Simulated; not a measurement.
```
CELL_PARAMETERS angstrom
      4.04881     0.00000     0.00000
     -2.02440     3.50637     0.00000
      0.00000     0.00000    19.91910
ATOMIC_POSITIONS crystal
  Zn 0.00000 0.00000 0.00011
  Se 0.00000 0.00000 0.12498
  Zn 0.66667 0.33333 0.16670
  Se 0.66667 0.33333 0.29125
  Zn 0.33333 0.66667 0.33322
  Se 0.33333 0.66667 0.45808
  Zn 0.66667 0.33333 0.50013
  Se 0.66667 0.33333 0.62496
  Zn 0.33333 0.66667 0.66701
  Se 0.33333 0.66667 0.79185
  Zn 0.66667 0.33333 0.83357
  Se 0.66667 0.33333 0.95813
```

Levels used, each named beside its values: PBE (plane waves to 420 eV, PAW); HSE06 (plane waves to 420 eV, PAW). Geometries and values that name no level are of the first. Spin–orbit coupling is left out; PBE gaps are too small against experiment. Its k-point mesh 9×9×2, Fermi–Dirac width 0.01 eV. HSE06 ran on meshes of its own (6×6×1); its edges and gaps are taken over the mesh and over extra points off it, mostly where PBE has its edges.

Q: Which polytype is this, and how does it compare with the cubic form?

A: ZnSe 6H (hchhhc), stacking ACBCBC, hexagonality 67 %, space group P3m1 (a stacking that need not occur in nature); +3.0 meV/atom against 3C, layer spacing over a = 0.8200 (ideal 0.8165), PBE gap 1.18 eV, HSE06 gap 2.28 eV.
